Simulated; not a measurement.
## Be, response to strain

Take Be in the hcp (Mg type) structure (space group P6_3/mmc, No. 194; a = 2.263 Å, c = 3.566 Å; relaxed with 0.1 eV smearing) as the base. Axes: x lies along a and z along c of the hexagonal cell.

Strains are applied to the cell and any free atomic positions relax; under biaxial strain the out-of-plane vector relaxes too.

Method: PBE/PAW, without spin-orbit coupling.

Notes on the quantities. energy relative to the base: free energy F.

```json
[
 {"variant": "base", "volume per atom": "7.91 Å³", "energy relative to the base": "0 meV/atom", "space group": "P6_3/mmc (No. 194)"},
 {"variant": "biaxial strain −0.51 %, plane normal [001], relaxed out of plane", "volume per atom": "7.83 Å³", "energy relative to the base": "–", "space group": "P6_3/mmc (No. 194)"},
 {"variant": "biaxial strain +2.38 %, plane normal [001], relaxed out of plane", "volume per atom": "8.27 Å³", "energy relative to the base": "–", "space group": "P6_3/mmc (No. 194)"},
 {"variant": "isotropic strain −5.21 %", "volume per atom": "6.73 Å³", "energy relative to the base": "___", "space group": "P6_3/mmc (No. 194)"},
 {"variant": "isotropic strain +2.77 %", "volume per atom": "8.58 Å³", "energy relative to the base": "+20 meV/atom", "space group": "P6_3/mmc (No. 194)"},
 {"variant": "uniaxial strain ε_yy = −1.75 %", "volume per atom": "7.77 Å³", "energy relative to the base": "+2.5 meV/atom", "space group": "Cmcm (No. 63)"},
 {"variant": "uniaxial strain ε_zz = −0.83 %", "volume per atom": "7.84 Å³", "energy relative to the base": "+0.7 meV/atom", "space group": "P6_3/mmc (No. 194)"},
 {"variant": "tensor shear ε_xy = −0.44 %", "volume per atom": "7.91 Å³", "energy relative to the base": "+0.3 meV/atom", "space group": "P2_1/m (No. 11)"},
 {"variant": "tensor shear ε_yz = +0.68 %", "volume per atom": "7.91 Å³", "energy relative to the base": "+0.8 meV/atom", "space group": "C2/m (No. 12)"},
 {"variant": "tensor shear ε_xy = −0.46 %", "volume per atom": "7.91 Å³", "energy relative to the base": "+0.3 meV/atom", "space group": "P2_1/m (No. 11)"}
]
```

Q: Some entries are withheld; estimate them.

A: 
- isotropic strain −5.21 %, energy relative to the base: +84 meV/atom

No phonon test of stability was made.
